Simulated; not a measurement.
Start of a relaxation of rock-salt NbN (1 1 1) on wurtzite AlN (0 0 1) (film strained to the substrate, started from cuts of the bulks and a machine-learned relaxation; slabs Al6N6 and N4Nb4, which can lie off the formulas), prepared with a machine-learned potential:

```xyz
20
Lattice="3.1303 0.0000 0.0119 1.5651 2.7109 0.0337 -1.4663 -1.0899 26.0871" Properties=species:S:1:pos:R:3 pbc="T T T"
Al     1.2355     0.8420     1.7075
Al     2.8379     1.7443     4.2439
N      1.2734     0.8463     3.6067
N      2.7966     1.7489     1.1317
Al     1.2695     0.8195     6.7309
Al     2.8301     1.7012     9.2434
N      1.2667     0.8033     8.6250
N      2.8367     1.7293     6.1310
Al     1.2590     0.7779    11.7276
Al     2.7813     1.6471    14.2469
N      1.2225     0.7514    13.6320
N      2.8262     1.6873    11.1486
N      2.6539     1.5690    16.1329
N      2.5635    -0.3180    18.5926
N      0.9977     0.5481    21.1897
N      2.6356     1.4561    23.8431
Nb     1.0578     0.6522    17.2720
Nb     2.4624     1.4067    19.9045
Nb    -0.4797    -0.3266    22.5030
Nb     1.0880     0.5491    24.9659
```

Calculation: PBE (plane waves to 420 eV, PAW). No spin–orbit coupling; the runs are not spin-polarised. Its k-point mesh 11×11×1, Fermi–Dirac width 0.05 eV.

Held fixed: cell quantities a, b, gamma; free forces relaxed under 0.04 eV/Å.

**Question.** What does it relax into, and how much energy is released?

**Answer.** The energy falls by 0.477 eV, and the end has space group R3m.

```xyz
20
Lattice="3.1303 0.0001 0.0002 1.5651 2.7110 0.0237 -1.5625 -1.1266 25.7573" Properties=species:S:1:pos:R:3 pbc="T T T"
Al     1.1180     0.7934     1.5630
Al     2.6836     1.6755     4.0838
N      1.1185     0.7769     3.4802
N      2.6831     1.7020     1.0064
Al     1.1187     0.7501     6.5859
Al     2.6841     1.6321     9.1041
N      1.1190     0.7335     8.4994
N      2.6838     1.6590     5.9976
Al     1.1192     0.7066    11.6067
Al     2.6845     1.5886    14.1226
N      1.1194     0.6900    13.5209
N      2.6843     1.6155    11.0175
N      2.6849     1.5723    16.0292
N      2.6849    -0.2555    18.3721
N      1.1200     0.6255    20.9812
N      2.6852     1.5070    23.5473
Nb     1.1198     0.6587    17.1491
Nb     2.6850     1.5416    19.5506
Nb    -0.4451    -0.2894    22.2514
Nb     1.1202     0.5939    24.6314
```
